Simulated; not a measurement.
The parent structure is BaF2 in the fluorite structure (space group Fm-3m, No. 225; a = 6.2464 Å).

(Cell as relaxed with PBE.)

Levels (PAW): PBE (420 eV, scalar-relativistic without spin-orbit coupling); r2SCAN (500 eV, no spin-orbit coupling).

Each level relaxes its own structure.

```tsv
quantity	PBE	r2SCAN
volume per atom	20.31 Å³	19.81 Å³
lattice parameter a	6.246 Å	6.195 Å
band gap	6.73 eV	7.41 eV
gap character	indirect, a point along ⟨110⟩, about 0.6 Å⁻¹ from Γ → Γ	indirect, K–Γ (36 % along) → Γ
electron mass	0.49 mₑ	0.50 mₑ
```

PBE's volume per atom lies 0.50 Å³ above r2SCAN's (2.5 %); PBE's lattice parameter a lies 0.0517 Å above r2SCAN's (0.8 %); PBE's band gap lies 0.68 eV below r2SCAN's; both give an indirect gap, from a valence-band maximum on the Γ–K line (along ⟨110⟩) to Γ, and the two maxima lie no further apart than the spacing of the sampled k-points, so no shift between the levels is resolved. Neither level is exact; r2SCAN is the comparison here, not a measurement.

Effective masses come from finite differences of ±0.01 Å⁻¹. Whether these cells are dynamically stable was not tested.
